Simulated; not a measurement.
Base system: HfC in the rock salt structure (space group Fm-3m, No. 225; a = 4.651 Å; relaxed with 0.1 eV smearing). Axes: x, y, z lie along the cube axes.

The values are results of plane-wave PAW DFT at the PBE level (unnamed code 420 eV), no spin-orbit coupling, not measurements.

For the base:

The pressure is 0.0 GPa.

Now apply this change: biaxial strain −2.08 %, plane normal [111], relaxed out of plane (Cartesian); in-plane vectors clamped, the third vector and the atoms free.

### Question
Estimate the effect on the energy relative to the base.

### Answer
The energy grows by 18 meV/atom.

### Question
How does this affect the pressure?

### Answer
The pressure (mean of the normal stresses, compression positive) goes from zero to 7.8 GPa.

Whether these cells are dynamically stable was not tested. The final runs are not spin-polarised.
